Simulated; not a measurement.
**Response to strain in W2C**

Start from W2C (space group P-3m1, No. 164; a = 3.0342 Å, c = 4.6583 Å; relaxed with 0.1 eV smearing). Axes: x lies along a and z along c of the hexagonal cell.

Strains are applied to the cell and any free atomic positions relax; under biaxial strain the out-of-plane vector relaxes too; under stress the whole cell relaxes.

All numbers come from DFT with PBE-D3(BJ), PAW potentials and a 420 eV plane-wave cutoff, no spin-orbit coupling.

Notes on the quantities. pressure: mean of the normal stresses, compression positive.

```json
[
 {"change": "base", "volume per atom": "12.38 Å³", "space group": "P-3m1 (No. 164)", "pressure": "0.0 GPa"},
 {"change": "biaxial strain −2.22 %, plane normal [001], relaxed out of plane", "volume per atom": "12.12 Å³", "space group": "P-3m1 (No. 164)", "pressure": "6.3 GPa"},
 {"change": "biaxial strain −1.39 %, plane normal [001], relaxed out of plane", "volume per atom": "12.21 Å³", "space group": "P-3m1 (No. 164)", "pressure": "3.9 GPa"},
 {"change": "biaxial strain −0.85 %, plane normal [001], relaxed out of plane", "volume per atom": "12.28 Å³", "space group": "P-3m1 (No. 164)", "pressure": "2.4 GPa"},
 {"change": "biaxial strain +0.90 %, plane normal [001], relaxed out of plane", "volume per atom": "12.50 Å³", "space group": "P-3m1 (No. 164)", "pressure": "-2.6 GPa"},
 {"change": "biaxial strain +4.83 %, plane normal [001], relaxed out of plane", "volume per atom": "(withheld)", "space group": "P-3m1 (No. 164)", "pressure": "(withheld)"},
 {"change": "uniaxial strain ε_xx = −0.88 %", "volume per atom": "12.27 Å³", "space group": "C2/m (No. 12)", "pressure": "2.9 GPa"},
 {"change": "uniaxial strain ε_yy = −1.29 %", "volume per atom": "12.22 Å³", "space group": "C2/m (No. 12)", "pressure": "4.3 GPa"},
 {"change": "uniaxial strain ε_zz = +2.82 %", "volume per atom": "12.73 Å³", "space group": "P-3m1 (No. 164)", "pressure": "-9.4 GPa"},
 {"change": "uniaxial stress, 1 GPa tension along z", "volume per atom": "12.39 Å³", "space group": "P-3m1 (No. 164)", "pressure": "–"}
]
```

Problem. Complete the table.

Solution. 
- biaxial strain +4.83 %, plane normal [001], relaxed out of plane, volume per atom: 13.08 Å³
- biaxial strain +4.83 %, plane normal [001], relaxed out of plane, pressure: -13.9 GPa

Stability under load was not tested beyond the relaxation. All final runs are without spin polarisation.
